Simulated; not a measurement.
## CsPbBr3 under a change: biaxial strain +1.80 %, plane normal [001], relaxed out of plane

Consider CsPbBr₃ in the cubic perovskite structure (space group Pm-3m, No. 221; a = 6.0028 Å). Axes: x, y, z lie along the cube axes.

One thing is altered: tensile biaxial strain of 1.80 % in the plane normal to [001], as in epitaxy on a mismatched substrate; the out-of-plane cell vector and the atoms relax.

All numbers come from PBE/PAW, no SOC. k-mesh 6×6×6 (Γ-centred); smearing 0.05 eV (Fermi–Dirac).

- Volume per atom: 44.59 Å³ (base 43.26 Å³)
- Space group: P4/mmm (No. 123) (base Pm-3m (No. 221))
- Energy relative to the base (free energy F): +3.8 meV/atom
- Band gap: 1.83 eV (base 1.78 eV)
- Gap character: direct at A
- Hole mass: 0.17 mₑ out of plane, 0.21 mₑ in plane (at R) (base 0.18 mₑ (at R))
- Out-of-plane strain: -0.54 %
- Ratio −ε⊥/ε∥: 0.30

Final structure (turned so that z lies along the plane normal):

```
CsPbBr3
1.0
    6.11083     0.00000     0.00000
    0.00000     6.11083     0.00000
    0.00000     0.00000     5.97055
Cs Pb Br
1 1 3
Direct
  0.00000   0.00000   0.00000
  0.50000   0.50000   0.50000
  0.50000   0.00000   0.50000
  0.00000   0.50000   0.50000
  0.50000   0.50000   0.00000
```

With Pb present, leaving out spin-orbit coupling can change the band edges. Masses are band curvatures over ±0.01 Å⁻¹ around the edge. Whether these cells are dynamically stable was not tested. Many cubic perovskites are stable only at high temperature; tilts and polar distortions were not tested. This is not the structure that CsPbBr3 has at room temperature and ambient pressure. Labels are those of the standard path for the cell's own space group.
